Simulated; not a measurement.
Band offset of ZnSe/ZnTe (001) on ZnTe by the potential line-up, from a (001) superlattice of 6 double layers of ZnSe and 6 of ZnTe (both in the zinc blende type), in-plane lattice that of ZnTe strained by -1 %; the cell holds Zn12Se6Te6. Offsets are the edge of ZnTe less that of ZnSe.

Level of theory: PBE (plane waves to 420 eV, PAW). Spin–orbit coupling is left out; with elements this heavy it can move edges by tenths of an eV. The superlattice's k-point mesh is 6×6×1, the Fermi–Dirac width 0.01 eV. The bulk cells of both materials are held at the superlattice's in-plane lattice and relaxed along [001], so the edges of ZnSe are those of a crystal strongly stretched in the plane, not of unstrained ZnSe.

| quantity (eV) | ZnSe | ZnTe |
|---|---|---|
| valence edge over the bulk's mean potential (PBE) | 1.236 | 0.713 |
| conduction edge over the same (PBE) | 1.886 | 1.803 |

In the superlattice the mean electrostatic potential energy in ZnTe lies +0.818 eV against that in ZnSe (PBE).

Problem. Work out the offsets and the type of alignment.

Solution. Valence: 0.713 − (1.236) + (+0.818) = +0.295 eV. Conduction: 1.803 − (1.886) + (+0.818) = +0.735 eV. The junction is type II (staggered).
